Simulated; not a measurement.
Here is the system:

```
CELL_PARAMETERS angstrom
      6.64217     0.00000     0.00000
      0.00000     6.64217     0.00000
      0.00000     0.00000     9.47086
ATOMIC_POSITIONS crystal
  Si 0.33551 0.33551 0.50000
  Si 0.83551 0.16449 0.25000
  Si 0.16449 0.83551 0.75000
  Si 0.66449 0.66449 0.00000
  Te 0.21233 0.22047 0.73974
  Te 0.71233 0.27953 0.01026
  Te 0.28767 0.72047 0.51026
  Te 0.78767 0.77953 0.23974
  Te 0.77953 0.78767 0.76026
  Te 0.27953 0.71233 0.98974
  Te 0.72047 0.28767 0.48974
  Te 0.22047 0.21233 0.26026
```

No spin polarisation.

Calculations: DFT with PBE, PAW potentials and a 420 eV plane-wave cutoff, no spin-orbit coupling. Γ-centred 4×4×3 mesh, Fermi–Dirac width 0.05 eV.

Predict the band gap, valence-band top at Γ and gap character.

The band gap comes out as 0.72 eV and the valence-band top at Γ (three highest levels, from the VBM) comes out as 0.00, -0.17, -0.17 eV. The gap character is indirect, Γ → M.

Spin-orbit coupling is missing from the scalar runs, and it is large for Te. This SiTe2 cell is a hypothetical phase, made from cristobalite-type SiO2 by putting Te in place of O: it was relaxed in the symmetry of its start and not tested for stability.
